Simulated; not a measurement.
L1₀ (CuAu-type) FePd, treated with PBE-D4 (PAW).

Settings: plane-wave cutoff 520 eV, 20×20×16 k mesh (along the axes of the cell as run), Fermi–Dirac smearing 0.05 eV, spin-polarised with parallel moments, scalar-relativistic PAW data made under PBE.

Energies at three volumes about the minimum:

| V (Å³/atom) | E − E_lowest (meV/atom) |
|---|---|
| 13.242 | 3.17 |
| 13.512 | 0.00 |
| 13.783 | 2.92 |

Problem. Fit a parabola by hand: where is the minimum, and what is the bulk modulus?

Solution. Slopes: (0.00 − 3.17)/(13.512 − 13.242) = -11.741 and (2.92 − 0.00)/(13.783 − 13.512) = 10.775 meV/Å³. Curvature E″ = 2 × (10.775 − (-11.741))/(13.783 − 13.242) = 83.238 meV/Å⁶. From the middle of the first interval, the slope vanishes at V0 = 13.3770 − (-11.741)/83.238 = 13.518 Å³/atom. B = V0 E″ = 13.518 × 83.238 meV/Å³ × 0.1602 GPa per meV/Å³ = 180 GPa. The full Birch–Murnaghan fit to all volumes gives V0 = 13.512 Å³/atom and B0 = 180 GPa.

Shape and atoms are relaxed at each volume.

Note: the bulk modulus comes from volumes at which shape and atoms were relaxed.
